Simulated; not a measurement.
Output of an unnamed-code run (abridged):

```
WARN the atoms were moved onto the symmetric positions of the space group found under crystal.symmetry.tolerance 1.0e-5 (fractional …
WARN dft: RAYON_NUM_THREADS=1 ignored (pool sized by the plan → 1); use --threads N
Pseudopotentials: kind: paw
Pseudopotential: Mg, paw, valence charge 10
Pseudopotential: Sb, paw, valence charge 15
Crystal: 5 atoms, lattice volume = 129.028 Å³
Basis set: ecut = 420 eV, 2539 PW (Γ), exchange–correlation on 64×64×100 points (8 copies of the dense FFT grid, shifted against one another)
Bands: 36, of which v1, the nominal top of the filled ones, is band 30 counted from 1 (29 counted from 0)
Symmetry: 6 space group operations
Space group: P3m1 (ITA 156), of the structure as read, at distance tolerance 5.1e-5 Å
k-points: 24 of 144 (time reversal used)
Initial density: superposition of atomic densities (neutral atoms: chi_scale 0, normalization atom), corrected by the library's trained network
Initial wavefunctions: pseudopotential atomic-orbital guess
Eigensolver: davidson
Functional: x = pbe(κ = 0.804, μ = 0.2195149727645171), c = pbe(β = 0.06672455060314922)
SCF iter   1: F=—  HF=-18742.241211 eV  |F-HF|=—  |Δ(HF+E_count)|=         —  Δρ=1.73e-3  dr2=7.34e-3  ethr=1.77e-3  ⟨swp⟩=8.2  Hψ=3994  notcnv=0
all-band conjugate gradients solve this SCF's bands
preconditioner: auto → Resta (q_TF=auto, 2.401 Å⁻¹)
SCF iter   2: F=—  HF=-18742.239178 eV  |F-HF|=—  |Δ(HF+E_count)|=   2.03e-3  Δρ=1.15e-3  dr2=3.24e-3  ethr=1.22e-5  ⟨swp⟩=2.0  Hψ=1513  notcnv=0  defer=30
SCF iter   3: F=—  HF=-18742.238987 eV  |F-HF|=—  |Δ(HF+E_count)|=   1.92e-4  Δρ=3.29e-4  dr2=3.25e-4  ethr=5.41e-6  ⟨swp⟩=2.0  Hψ=1133  notcnv=0  defer=30
SCF iter   4: F=—  HF=-18742.238913 eV  |F-HF|=—  |Δ(HF+E_count)|=   7.39e-5  Δρ=1.68e-4  dr2=6.45e-5  ethr=5.42e-7  ⟨swp⟩=2.2  Hψ=1179  notcnv=0  defer=30
SCF iter   5: F=—  HF=-18742.238896 eV  |F-HF|=—  |Δ(HF+E_count)|=   1.68e-5  Δρ=1.22e-4  dr2=3.40e-5  ethr=1.08e-7  ⟨swp⟩=2.2  Hψ=1296  notcnv=0  defer=30
SCF iter   6: F=—  HF=-18742.238883 eV  |F-HF|=—  |Δ(HF+E_count)|=   1.33e-5  Δρ=2.81e-5  dr2=3.48e-6  ethr=5.66e-8  ⟨swp⟩=2.0  Hψ=1262  notcnv=0  defer=30
SCF iter   7: F=—  HF=-18742.238882 eV  |F-HF|=—  |Δ(HF+E_count)|=   6.35e-7  Δρ=8.09e-6  dr2=2.74e-7  ethr=5.79e-9  ⟨swp⟩=2.0  Hψ=1007  notcnv=0  defer=30
SCF iter   8: F=-18742.238882 eV  HF=-18742.238882 eV  |F-HF|=6.29e-9  |Δ(HF+E_count)|=   8.20e-9  Δρ=2.30e-6  dr2=1.53e-8  ethr=1.67e-10  ⟨swp⟩=9.8  Hψ=3856  notcnv=0
SCF 1 converged in 8 iterations: F = -18742.238882 eV  dr2 = 1.53e-8
SCF converged after 8 iterations
Free energy (F): -18742.238882 eV
Harris-Foulkes:  -18742.238882 eV  (|F-HF|=6.29e-9)
Internal energy: -18742.238872 eV  (E = F + TS)
E sigma→0 (E₀):  -18742.238877 eV
Entropy (-TS):   -0.000011 eV (-0.002 meV/atom)
Fermi energy:    7.627250 eV
--- Per-component energies (eV) ---
  E_band       = -1420.092141
  E_kinetic    = 643.780618
  E_local      = -8267.570175  (includes V_loc(G=0)·N_el)
  E_nonlocal   = 1013.193388
  E_hartree    = 3288.674725
  E_xc         = -364.347240
  E_vxc        = -305.640712  (∫ρ·V_xc dr)
  E_paw        = -10032.216145  (= ΣΔE_a)
  E_vpaw       = -1081.207615  (= ΣTr[D̂ρ^β])
  E_aug_tail   = -0.000011  (compensation charges beyond the density's cutoff)
  E_ewald      = -5023.754031
  E_smearing   = -0.000011  (= −TS)
  E_closure    = -0.000000  (closes the sum)
  Σ components = -18742.238882   (vs F -18742.238882, Δ=0.00e0)
--- Forces (eV/Å), atoms counted from 1 ---
  atom   1  Mg    -0.00000000    -0.00000000    -0.14581733
  atom   2  Mg     0.00000000    -0.00000000     0.01333736
  atom   3  Mg    -0.00000000     0.00000000     0.11427896
  atom   4  Sb    -0.00000000     0.00000000    -0.14877239
  atom   5  Sb     0.00000000    -0.00000000     0.16697159
  max |Σ_I F_I| component: 1.81e-6 eV/Å
--- Stress (GPa, compression-positive) ---
        1.691488       0.000000      -0.000000
        0.000000       1.691488       0.000000
       -0.000000       0.000000       1.272945
  P = ⅓ Tr σ = 1.5520 GPa (15.520 kbar)
  The stress holds the Pulay correction. Without it, at fixed plane waves, as pw.x and ABINIT print it: P = 1.5364 GPa
--- Band table (eV; the first three rows and the last of 24) ---
  k-point 0: bands = ["-69.4580", "-68.8048", "-68.7174", "-36.2156", "-36.2087", "-36.2087", "-35.5605", "-35.5605", "-35.5571", "-35.4722", "-35.4716", "-35.4716", "-20.7920", "-20.7920", "-20.7836", "-20.7699", "-20.7699", "-20.6902", "-20.6902", [...]
  k-point 1: bands = ["-69.4580", "-68.8048", "-68.7174", "-36.2156", "-36.2087", "-36.2087", "-35.5605", "-35.5605", "-35.5571", "-35.4722", "-35.4716", "-35.4716", "-20.7920", "-20.7920", "-20.7836", "-20.7699", "-20.7699", "-20.6902", "-20.6902", [...]
  k-point 2: bands = ["-69.4580", "-68.8048", "-68.7174", "-36.2156", "-36.2087", "-36.2087", "-35.5605", "-35.5605", "-35.5571", "-35.4722", "-35.4716", "-35.4716", "-20.7920", "-20.7920", "-20.7836", "-20.7699", "-20.7699", "-20.6902", "-20.6902", [...]
  k-point 23: bands = ["-69.4580", "-68.8048", "-68.7174", "-36.2156", "-36.2089", "-36.2089", "-35.5607", "-35.5607", "-35.5572", "-35.4721", "-35.4716", "-35.4716", "-20.7920", "-20.7917", "-20.7821", "-20.7694", "-20.7694", "-20.6905", [...]
```

The structure:

```
CELL_PARAMETERS angstrom
      2.27316    -3.93723     0.00000
      2.27316     3.93723     0.00000
      0.00000     0.00000     7.20831
ATOMIC_POSITIONS crystal
  Mg 0.00000 0.00000 0.00694
  Mg 0.33333 0.66667 0.63400
  Mg 0.66667 0.33333 0.36600
  Sb 0.33333 0.66667 0.22800
  Sb 0.66667 0.33333 0.77200
```

Question: What input produced this log?

Answer: Other spellings and defaults could give the same log, and not every line can be read from it. The input that was run (DFT, PBE, plane waves, default PAW files):

Unnamed-code input:
```yaml
# Mg3Sb2
crystal:
  lattice:
    - [2.27316000, -3.93722900, 0.00000000]
    - [2.27316000, 3.93722900, 0.00000000]
    - [0.00000000, 0.00000000, 7.20831000]
  atoms:
    - { symbol: Mg, position: [0.00000000, 0.00000000, 0.00693600] }
    - { symbol: Mg, position: [0.33333300, 0.66666700, 0.63400000] }
    - { symbol: Mg, position: [0.66666700, 0.33333300, 0.36600000] }
    - { symbol: Sb, position: [0.33333300, 0.66666700, 0.22800000] }
    - { symbol: Sb, position: [0.66666700, 0.33333300, 0.77200000] }
basis:
  ecutwfc: 420.0
kpoints:
  mp_grid: { grid: [6, 6, 4] }
hamiltonian:
  xc: pbe
  pseudopotentials: { kind: paw }
scf:
  occupations: { method: fermi_dirac, width: 0.02 }
output:
  forces: true
  eigenvalues: true
  stress: true
```

The starting cell has typed, rounded lattice constants, without a prior relaxation at this level. Its lattice was rescaled by up to half a per cent. One atom was moved a little off its site on purpose. Spin-orbit coupling is off. The unnamed code's pressure includes its estimate of the finite-basis (Pulay) stress. Another mesh or the band path of this cell gives a smaller gap, so this value is not converged in the mesh.

The unnamed code is an electronic-structure program.
